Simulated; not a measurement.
Cost and result by functional for the surface energy of the (11-20) surface of MgB2 in its 1x1 cell (cut with top plane 2 B + Mg, bottom plane 2 B + Mg), outermost plane spacing 1.54 Å in the ideal cut, in the program (plane waves, PAW). Single points on the PBE structure, on one kind of machine; costs are rough ratios of the slab run's core time (references not counted) to the cheapest single point. r2SCAN's cost holds its higher cutoff (500 against 420 eV). Differences are taken against r2SCAN for comparison alone: no measured value is at hand, so the table doesn't rank accuracy.

Set-up: 24 atoms, B16Mg8, 10.8 Å thick at the start; mesh 11x7x1; 0.1 eV smearing; dipole correction on; all atoms relaxed; symmetry of the start imposed; no spin, no spin-orbit, no U. These notes are the PBE run's.

```csv
functional,relative cost,surface energy (J/m²),less r2SCAN (J/m²)
RPBE,1,2.26,-0.29
LDA,1,2.68,0.13
PBEsol,1,2.60,0.05
r2SCAN,2,2.55,0.00
PBE (the relaxed run's value),–,2.40,-0.15
```

The values span 0.42 J/m², while the single points' costs differ by a factor of roughly 2. Differences are of unrounded values.

The program is an electronic-structure code.
